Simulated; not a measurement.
A structure of (SrTiO3)2/(KTaO3)3 cubic perovskite (001) superlattice on SrTiO3 (untilted, as the cell's symmetry holds it, where a distortion can lie lower) off equilibrium:

```
CELL_PARAMETERS angstrom
      3.93647     0.00000     0.00000
      0.00000     3.93647     0.00000
      0.00000     0.00000    20.14096
ATOMIC_POSITIONS crystal
  Sr 0.00000 0.00000 0.00000
  O  0.50000 0.50000 0.00000
  Ti 0.50000 0.50000 0.09772
  O  0.50000 0.00000 0.09772
  O  0.00000 0.50000 0.09772
  Sr 0.00000 0.00000 0.19545
  O  0.50000 0.50000 0.19545
  Ti 0.50000 0.50000 0.29317
  O  0.50000 0.00000 0.29317
  O  0.00000 0.50000 0.29317
  K  0.00000 0.00000 0.39279
  O  0.50000 0.50000 0.39279
  Ta 0.50000 0.50000 0.49431
  O  0.50000 0.00000 0.49431
  O  0.00000 0.50000 0.49431
  K  0.00000 0.00000 0.59583
  O  0.50000 0.50000 0.59583
  Ta 0.50000 0.50000 0.69734
  O  0.50000 0.00000 0.69734
  O  0.00000 0.50000 0.69734
  K  0.00000 0.00000 0.79886
  O  0.50000 0.50000 0.79886
  Ta 0.50000 0.50000 0.90038
  O  0.50000 0.00000 0.90038
  O  0.00000 0.50000 0.90038
```

Method: PBE (plane waves to 420 eV, PAW). Spin–orbit coupling is left out; the runs are not spin-polarised. Its k-point mesh 9×9×2, Fermi–Dirac width 0.05 eV.

**Question.** What forces act on the atoms (eV/Å, in the order given), and what is the pressure?

**Answer.** 
```json
[
 {"atom": "Sr1", "Fx": "0.000", "Fy": "0.000", "Fz": "1.126"},
 {"atom": "O2", "Fx": "0.000", "Fy": "0.000", "Fz": "-1.666"},
 {"atom": "Ti3", "Fx": "0.000", "Fy": "0.000", "Fz": "3.189"},
 {"atom": "O4", "Fx": "0.000", "Fy": "0.000", "Fz": "-0.899"},
 {"atom": "O5", "Fx": "0.000", "Fy": "0.000", "Fz": "-0.899"},
 {"atom": "Sr6", "Fx": "0.000", "Fy": "0.000", "Fz": "1.246"},
 {"atom": "O7", "Fx": "0.000", "Fy": "0.000", "Fz": "-2.225"},
 {"atom": "Ti8", "Fx": "0.000", "Fy": "0.000", "Fz": "2.681"},
 {"atom": "O9", "Fx": "0.000", "Fy": "0.000", "Fz": "-1.103"},
 {"atom": "O10", "Fx": "0.000", "Fy": "0.000", "Fz": "-1.103"},
 {"atom": "K11", "Fx": "0.000", "Fy": "0.000", "Fz": "-0.266"},
 {"atom": "O12", "Fx": "0.000", "Fy": "0.000", "Fz": "1.128"},
 {"atom": "Ta13", "Fx": "0.000", "Fy": "0.000", "Fz": "-2.476"},
 {"atom": "O14", "Fx": "0.000", "Fy": "0.000", "Fz": "0.481"},
 {"atom": "O15", "Fx": "0.000", "Fy": "0.000", "Fz": "0.481"},
 {"atom": "K16", "Fx": "0.000", "Fy": "0.000", "Fz": "-0.330"},
 {"atom": "O17", "Fx": "0.000", "Fy": "0.000", "Fz": "1.763"},
 {"atom": "Ta18", "Fx": "0.000", "Fy": "0.000", "Fz": "-2.379"},
 {"atom": "O19", "Fx": "0.000", "Fy": "0.000", "Fz": "0.484"},
 {"atom": "O20", "Fx": "0.000", "Fy": "0.000", "Fz": "0.484"},
 {"atom": "K21", "Fx": "0.000", "Fy": "0.000", "Fz": "-0.432"},
 {"atom": "O22", "Fx": "0.000", "Fy": "0.000", "Fz": "1.549"},
 {"atom": "Ta23", "Fx": "0.000", "Fy": "0.000", "Fz": "-2.298"},
 {"atom": "O24", "Fx": "0.000", "Fy": "0.000", "Fz": "0.731"},
 {"atom": "O25", "Fx": "0.000", "Fy": "0.000", "Fz": "0.731"}
]
```

Pressure: 4.37 GPa.
